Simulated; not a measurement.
Start from AgBr in the rock salt structure (space group Fm-3m, No. 225; a = 5.785 Å). Axes: x, y, z lie along the cube axes.

Method: r2SCAN, PAW, 500 eV (no spin-orbit coupling).

Base values:

| Property | Value |
|---|---|
| Band gap | 1.29 eV |

The change: the cell is stretched by 1.38 % along x with no lateral relaxation, atoms relaxed at fixed cell.

Problem. How does this affect the stress, band gap and energy relative to the base?

Solution. The stress (xx, yy, zz, yz, xz, xy; compression positive) comes out as (-0.83, -0.46, -0.46, 0.00, 0.00, 0.00) GPa; the band gap falls by 0.04 eV, from 1.29 eV to 1.25 eV; the energy increases by 0.9 meV/atom.

The cells carry an imposed strain or load. No phonon test of stability was made.
